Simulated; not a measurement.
# Converging the k-point mesh at a smearing width of 0.02 eV: La (Fm-3m, 1 atom in the cell)

```
CELL_PARAMETERS angstrom
      0.00000     2.66932     2.66932
      2.66932     0.00000     2.66932
      2.66932     2.66932     0.00000
ATOMIC_POSITIONS crystal
  La 0.00000 0.00000 0.00000
```

Method: LDA (PW92), default PAW files made with PBE (plane waves).

Base settings: basis.ecutwfc = 420 eV; kpoints.mp_grid.grid = 11 11 11; hamiltonian.xc = lda; hamiltonian.pseudopotentials = {kind: paw} (the program's default PAW files); scf.occupations.method = fermi_dirac; scf.occupations.width = 0.1 eV.

In this ladder: scf.occupations.width = 0.02 eV.

Only quantities that move along the ladder and can be compared are tabulated.

The count of work is k-points × plane waves × bands × iterations; it is no time. 

The starting cell comes from a database of computed structures (which also holds hypothetical and non-ambient phases and stackings), without a prior relaxation at this level. Its lattice was rescaled by up to half a per cent. In the base run, with a pressure of about -4 GPa the cell is away from its equilibrium volume at this level. The program's pressure includes its estimate of the finite-basis (Pulay) stress.

Steps (kpoints.mp_grid.grid): 4 4 4; 5 5 5; 6 6 6; 7 7 7; 8 8 8; 10 10 10; 12 12 12; 14 14 14; 17 17 17; 21 21 21; 25 25 25.

What is the coarsest kpoints.mp_grid.grid that holds the free energy within 5 meV/atom of the last step, with all finer ones?

8 8 8, at 0.064 of the last step's count of work; the step before is off by 19 meV/atom.

What is the coarsest kpoints.mp_grid.grid that holds the pressure within 0.1 GPa of the last step, with all finer ones?

17 17 17, at 0.36 of the last step's count of work; the step before is off by 0.17 GPa.

| kpoints.mp_grid.grid | free energy less the last step's (meV/atom) | pressure (GPa) | count of work / last |
|---|---|---|---|
| 4 4 4 | 91.22 | -3.39 | 0.018 |
| 5 5 5 | 77.29 | -3.28 | 0.022 |
| 6 6 6 | -12.09 | -3.84 | 0.035 |
| 7 7 7 | -19.01 | -4.33 | 0.044 |
| 8 8 8 | -3.99 | -4.32 | 0.064 |
| 10 10 10 | 4.21 | -3.78 | 0.10 |
| 12 12 12 | -2.77 | -4.23 | 0.16 |
| 14 14 14 | 3.00 | -3.90 | 0.23 |
| 17 17 17 | 0.68 | -4.12 | 0.36 |
| 21 21 21 | 0.30 | -4.08 | 0.63 |
| 25 25 25 | 0.00 | -4.07 | 1.0 |

Two neighbours can agree and both be off: 7 7 7 and 8 8 8 differ by 0.02 GPa in the pressure, yet lie about 0.24 GPa from the last step.

Keys are those of the program.
